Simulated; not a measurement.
Substrate model: Si(100) 2x1 dimer surface, one row of 4 dimers, 5 layers, bottom layer H-capped and fixed, every top atom capped by H; cell 7.7 x 15.3 Å; one H replaced by OH; about 5 Å thick over the host's atoms, 24 atoms held; the lower dihydride is canted and the layers over it are shifted sideways by a few tenths of an Å, alike in all states. The numbers are results of PBE-D3(BJ) (plane waves to 420 eV, PAW), not measurements. Sampling: 2x1x1 k points. The slab states were run without spin polarisation. No Hubbard U. A thicker slab, a larger cell or a denser mesh can move such energies by a tenth of an eV or more. Each barrier is the saddle point's height over the relaxed start (climbing-image NEB, finished by a saddle search where needed); no vibrational corrections are included. A partial Hessian shows a single imaginary mode at the top, within the atoms moved. The ends were relaxed from one prepared geometry each.

Elementary step: H2O attacks the fragment of TiCl4 (twice exchanged) and HCl forms, starting from the surface left by an earlier step (the surface fragment of TiCl4 exchanges a second ligand with a neighbouring Si-H group), after HCl has left.

Start:

| atom | x (Å) | y (Å) | z (Å) |
|---|---|---|---|
| Si(32) | 1.582 | 8.305 | 7.707 |
| H(61) | 1.080 | 12.218 | 8.989 |
| O(63) | 4.435 | 8.320 | 9.163 |
| Ti(a0) | 2.800 | 8.284 | 9.967 |
| Cl(a2) | 1.905 | 10.177 | 10.796 |
| Cl(a4) | 2.185 | 6.306 | 10.730 |
| O(c0) | 4.230 | 8.530 | 11.823 |
| H(c1) | 4.088 | 9.414 | 12.204 |
| H(c2) | 5.113 | 8.555 | 11.411 |

End:

```
atom     x (Å)   y (Å)   z (Å)
------  ------  ------  ------
Si(32)   1.567   8.300   7.606
H(61)    1.128  12.191   9.008
O(63)    4.344   8.273   9.187
Ti(a0)   2.669   8.340   9.862
Cl(a2)  -0.872  10.219  10.247
Cl(a4)   2.121   6.542  11.031
O(c0)    2.254   9.968  10.589
H(c1)    0.421  10.266  10.477
H(c2)    2.804  10.766  10.637
```

### Question
Give the geometry at the top of the path.

### Answer
| atom | x (Å) | y (Å) | z (Å) |
|---|---|---|---|
| Si(32) | 1.59 | 8.30 | 7.57 |
| H(61) | 1.12 | 12.16 | 9.01 |
| O(63) | 4.24 | 8.31 | 9.18 |
| Ti(a0) | 2.60 | 8.43 | 9.91 |
| Cl(a2) | 0.10 | 9.60 | 10.60 |
| Cl(a4) | 2.24 | 6.56 | 11.02 |
| O(c0) | 2.71 | 10.16 | 10.75 |
| H(c1) | 1.40 | 10.26 | 10.79 |
| H(c2) | 3.36 | 10.86 | 10.58 |
It lies 0.71 eV over the start.
